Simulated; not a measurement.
**diamond-structure Ge (Fd-3m) under uniaxial stress along [001]**

Cell and atoms are relaxed with PBEsol to each stress (compression positive); bands and masses by r2SCAN with spin-orbit coupling, rigid bands (plane waves, PAW). Strains are changes of length against the unloaded cell.

```
Ge
1.0
    0.00000     2.83809     2.83809
    2.83809     0.00000     2.83809
    2.83809     2.83809     0.00000
Ge
2
Direct
  0.00000   0.00000   0.00000
  0.25000   0.25000   0.25000
```

```json
[
 {"stress (GPa)": "-7.00", "strain [001] (%)": "8.42", "strain [100] (%)": "-1.91", "gap (eV)": "closed", "mₕ* [001]": "-", "mₕ* [100]": "-"},
 {"stress (GPa)": "-4.20", "strain [001] (%)": "4.64", "strain [100] (%)": "-1.14", "gap (eV)": "closed", "mₕ* [001]": "-", "mₕ* [100]": "-"},
 {"stress (GPa)": "0", "strain [001] (%)": "0", "strain [100] (%)": "0", "gap (eV)": "0.258", "mₕ* [001]": "0.26", "mₕ* [100]": "0.26"},
 {"stress (GPa)": "4.20", "strain [001] (%)": "-5.14", "strain [100] (%)": "1.57", "gap (eV)": "closed", "mₕ* [001]": "-", "mₕ* [100]": "-"},
 {"stress (GPa)": "7.00", "strain [001] (%)": "-11.45", "strain [100] (%)": "4.17", "gap (eV)": "closed", "mₕ* [001]": "-", "mₕ* [100]": "-"}
]
```

[001] is the direction of the load; [010] strains as [100]. Masses are conductivity masses at 300 K in electron masses. Closed means a gap under a few hundredths of an eV.

Q: From the two loads next to zero, find the Young modulus and the ratio of transverse to axial strain.

A: Between -4.20 and 4.20 GPa the strain along [001] changes by -9.78 % and that along [100] by 2.71 %. The modulus is 8.40/0.0978 = 86 GPa and the ratio of the strains 0.28 (PBEsol, atoms relaxed). Along [001] C₁₁ = E(1 − ν)/((1 + ν)(1 − 2ν)) and C₁₂ = C₁₁ν/(1 − ν), which gives C₁₁ ≈ 109 GPa and C₁₂ ≈ 42 GPa. These are effective values over strains of about 5 %, not small-strain elastic constants: from 4.20 to 7.00 GPa the axial strain grows faster than the load in both directions, so the Young modulus at small strain is higher.

Masses are those of dilute carriers in rigid bands with one relaxation time, without polarons. Third decimals of gaps are kept for the arithmetic. Every relaxation ended in the strained diamond structure (space group I4_1/amd under this load). The β-tin structure has the same space group, so symmetry doesn't rule out that transition, but a distortion that breaks the symmetry or fracture can't show.
